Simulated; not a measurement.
The (111) surface of silicon (in the relaxation 1 C–Si bonds formed), C on one of 1 atoms under the surface, H on every dangling bond (bottom of the slab: built like the top, H on every dangling bond, free)

Computed with PBE (plane waves to 420 eV, PAW).

Model: 10-atom slab, 13.2 Å thick at the start with caps and adatoms (thin: gaps and levels are the slab's own), 9x9x1 mesh, Fermi-Dirac 0.025 eV, dipole correction, 2 atoms held, the rest relaxed; symmetry of the start imposed; no spin (no spin-polarised run to compare, though such a face may carry moments), no spin-orbit, no U. The slab shows no gap on its mesh. In PBE it lies 0.32 eV a 1x1 cell over the lowest computed structure of the same composition (C on one of 1 surface atoms, H on every dangling bond).

```
Item                                                           Result
-----------------------------  --------------------------------------
work function of the top face                                 4.60 eV
energy released by relaxation                                 1.22 eV
cost                           about 70 core-seconds (a rough figure)
```
